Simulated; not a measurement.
Start of a relaxation of (PbSe)9/(PbTe)11 rock salt (001) superlattice on PbSe:

```yaml
crystal:
  lattice:
    - [4.39734, 0.00000, 0.00000]
    - [0.00000, 4.39734, 0.00000]
    - [0.00000, 0.00000, 65.42062]
  atoms:
    - { symbol: Pb, position: [0.00000, 0.00000, 0.00000] }
    - { symbol: Se, position: [0.50000, 0.50000, 0.00000] }
    - { symbol: Pb, position: [0.50000, 0.50000, 0.04750] }
    - { symbol: Se, position: [0.00000, 0.00000, 0.04750] }
    - { symbol: Pb, position: [0.00000, 0.00000, 0.09499] }
    - { symbol: Se, position: [0.50000, 0.50000, 0.09499] }
    - { symbol: Pb, position: [0.50000, 0.50000, 0.14249] }
    - { symbol: Se, position: [0.00000, 0.00000, 0.14249] }
    - { symbol: Pb, position: [0.00000, 0.00000, 0.18999] }
    - { symbol: Se, position: [0.50000, 0.50000, 0.18999] }
    - { symbol: Pb, position: [0.50000, 0.50000, 0.23749] }
    - { symbol: Se, position: [0.00000, 0.00000, 0.23749] }
    - { symbol: Pb, position: [0.00000, 0.00000, 0.28498] }
    - { symbol: Se, position: [0.50000, 0.50000, 0.28498] }
    - { symbol: Pb, position: [0.50000, 0.50000, 0.33248] }
    - { symbol: Se, position: [0.00000, 0.00000, 0.33248] }
    - { symbol: Pb, position: [0.00000, 0.00000, 0.37998] }
    - { symbol: Se, position: [0.50000, 0.50000, 0.37998] }
    - { symbol: Pb, position: [0.50000, 0.50000, 0.42975] }
    - { symbol: Te, position: [0.00000, 0.00000, 0.42975] }
    - { symbol: Pb, position: [0.00000, 0.00000, 0.48180] }
    - { symbol: Te, position: [0.50000, 0.50000, 0.48180] }
    - { symbol: Pb, position: [0.50000, 0.50000, 0.53384] }
    - { symbol: Te, position: [0.00000, 0.00000, 0.53384] }
    - { symbol: Pb, position: [0.00000, 0.00000, 0.58589] }
    - { symbol: Te, position: [0.50000, 0.50000, 0.58589] }
    - { symbol: Pb, position: [0.50000, 0.50000, 0.63794] }
    - { symbol: Te, position: [0.00000, 0.00000, 0.63794] }
    - { symbol: Pb, position: [0.00000, 0.00000, 0.68999] }
    - { symbol: Te, position: [0.50000, 0.50000, 0.68999] }
    - { symbol: Pb, position: [0.50000, 0.50000, 0.74204] }
    - { symbol: Te, position: [0.00000, 0.00000, 0.74204] }
    - { symbol: Pb, position: [0.00000, 0.00000, 0.79408] }
    - { symbol: Te, position: [0.50000, 0.50000, 0.79408] }
    - { symbol: Pb, position: [0.50000, 0.50000, 0.84613] }
    - { symbol: Te, position: [0.00000, 0.00000, 0.84613] }
    - { symbol: Pb, position: [0.00000, 0.00000, 0.89818] }
    - { symbol: Te, position: [0.50000, 0.50000, 0.89818] }
    - { symbol: Pb, position: [0.50000, 0.50000, 0.95023] }
    - { symbol: Te, position: [0.00000, 0.00000, 0.95023] }
```

Method: PBE (plane waves to 420 eV, PAW). No spin–orbit coupling. Its k-point mesh 7×7×1, Fermi–Dirac width 0.01 eV.

Held fixed: cell quantities a, b, angles; free forces relaxed under 0.02 eV/Å.

Task: What does it relax into, and how much energy is released?

Result: The energy falls by 0.205 eV, and the end has space group P4/mmm, which the start had and the run cannot lower.

```yaml
crystal:
  lattice:
    - [4.39734, 0.00000, 0.00000]
    - [0.00000, 4.39734, 0.00000]
    - [0.00000, 0.00000, 64.32066]
  atoms:
    - { symbol: Pb, position: [0.00000, 0.00000, 0.99693] }
    - { symbol: Se, position: [0.50000, 0.50000, 0.99660] }
    - { symbol: Pb, position: [0.50000, 0.50000, 0.04497] }
    - { symbol: Se, position: [0.00000, 0.00000, 0.04506] }
    - { symbol: Pb, position: [0.00000, 0.00000, 0.09338] }
    - { symbol: Se, position: [0.50000, 0.50000, 0.09332] }
    - { symbol: Pb, position: [0.50000, 0.50000, 0.14166] }
    - { symbol: Se, position: [0.00000, 0.00000, 0.14167] }
    - { symbol: Pb, position: [0.00000, 0.00000, 0.18999] }
    - { symbol: Se, position: [0.50000, 0.50000, 0.18999] }
    - { symbol: Pb, position: [0.50000, 0.50000, 0.23832] }
    - { symbol: Se, position: [0.00000, 0.00000, 0.23831] }
    - { symbol: Pb, position: [0.00000, 0.00000, 0.28660] }
    - { symbol: Se, position: [0.50000, 0.50000, 0.28665] }
    - { symbol: Pb, position: [0.50000, 0.50000, 0.33501] }
    - { symbol: Se, position: [0.00000, 0.00000, 0.33491] }
    - { symbol: Pb, position: [0.00000, 0.00000, 0.38305] }
    - { symbol: Se, position: [0.50000, 0.50000, 0.38338] }
    - { symbol: Pb, position: [0.50000, 0.50000, 0.43168] }
    - { symbol: Te, position: [0.00000, 0.00000, 0.43421] }
    - { symbol: Pb, position: [0.00000, 0.00000, 0.48572] }
    - { symbol: Te, position: [0.50000, 0.50000, 0.48371] }
    - { symbol: Pb, position: [0.50000, 0.50000, 0.53491] }
    - { symbol: Te, position: [0.00000, 0.00000, 0.53664] }
    - { symbol: Pb, position: [0.00000, 0.00000, 0.58798] }
    - { symbol: Te, position: [0.50000, 0.50000, 0.58683] }
    - { symbol: Pb, position: [0.50000, 0.50000, 0.63827] }
    - { symbol: Te, position: [0.00000, 0.00000, 0.63890] }
    - { symbol: Pb, position: [0.00000, 0.00000, 0.68999] }
    - { symbol: Te, position: [0.50000, 0.50000, 0.68999] }
    - { symbol: Pb, position: [0.50000, 0.50000, 0.74170] }
    - { symbol: Te, position: [0.00000, 0.00000, 0.74107] }
    - { symbol: Pb, position: [0.00000, 0.00000, 0.79200] }
    - { symbol: Te, position: [0.50000, 0.50000, 0.79314] }
    - { symbol: Pb, position: [0.50000, 0.50000, 0.84506] }
    - { symbol: Te, position: [0.00000, 0.00000, 0.84334] }
    - { symbol: Pb, position: [0.00000, 0.00000, 0.89425] }
    - { symbol: Te, position: [0.50000, 0.50000, 0.89627] }
    - { symbol: Pb, position: [0.50000, 0.50000, 0.94830] }
    - { symbol: Te, position: [0.00000, 0.00000, 0.94576] }
```
